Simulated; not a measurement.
The starting structures come from a database of crystals and need not be the phases stable at ambient conditions.

# Evanescent states of KSbO3 (R-3, not sure to be the ambient phase, 10 atoms a cell, 15.4 Å³ an atom) along the normal of (110)

Level of theory: r2SCAN (plane waves, PAW).

No gap correction and no spin-orbit coupling.

Energies count from the valence-band top; κ is the least over a 6×4 mesh across the current.

| E (eV) | κ (1/Å) | where |
|---|---|---|
| 0.09 | 0.201 | off Γ |
| 0.26 | 0.277 | off Γ |
| 0.42 | 0.301 | Γ |
| 0.59 | 0.310 | Γ |
| 0.77 | 0.317 | Γ |
| 0.94 | ? | Γ |
| 1.10 | ? | Γ |
| 1.27 | ? | Γ |
| 1.45 | ? | Γ |
| 1.61 | ? | Γ |
| 1.78 | ? | Γ |
| 1.96 | ? | Γ |
| 2.12 | ? | Γ |
| 2.29 | ? | Γ |
| 2.46 | ? | Γ |
| 2.63 | ? | Γ |
| 2.81 | 0.250 | Γ |
| 2.98 | 0.227 | Γ |
| 3.15 | 0.198 | Γ |
| 3.31 | 0.160 | Γ |
| 3.48 | 0.103 | Γ |

**Question.** Complete the blanks.

**Answer.** 
- 0.94, κ (1/Å): 0.322
- 1.10, κ (1/Å): 0.325
- 1.27, κ (1/Å): 0.326
- 1.45, κ (1/Å): 0.326
- 1.61, κ (1/Å): 0.324
- 1.78, κ (1/Å): 0.319
- 1.96, κ (1/Å): 0.314
- 2.12, κ (1/Å): 0.306
- 2.29, κ (1/Å): 0.296
- 2.46, κ (1/Å): 0.283
- 2.63, κ (1/Å): 0.268
